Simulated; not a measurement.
One thermal frame of Al3Sc (Cu3Au type, fully ordered), cell Sc8Al24, with the crystal as the starting point [in the run: it stayed crystalline; mean temperature 1467 K (target 1460 K); density 2.82 g/cm³, volume +8 % from the start crystal's], 1460 K, computed (plane waves, PAW) at several levels on the same positions and k-sampling (2x2x2 mesh shifted by half a step); no spin polarisation or spin-orbit coupling.

The frame comes from MD with PBE. The base level is PBE (cutoff 420 eV), whose static pressure on this k-sampling is -0.6 GPa. On the run's last frame a denser k-mesh moved the forces by 0.040 eV/Å rms, the static pressure by 0.10 GPa and the free energy by 5 meV/atom, which is about how far such values are converged. That check is the base level's. Differences between levels on one k-sampling err less than the absolute values. Cutoffs of the other levels: 500 eV for r2SCAN, the files' default (420 eV for most) otherwise. Volume per atom 18.55 Å³.

| level | static pressure less the base's (GPa) | rms force change from the base (eV/Å) | cost |
|---|---|---|---|
| PBE | 0 | 0 | (base) |
| r2SCAN | ___ | 0.05 | (not compared) |

Fill in the missing entries.


- r2SCAN, static pressure less the base's (GPa): -1.2

The program is a code for electronic structure.
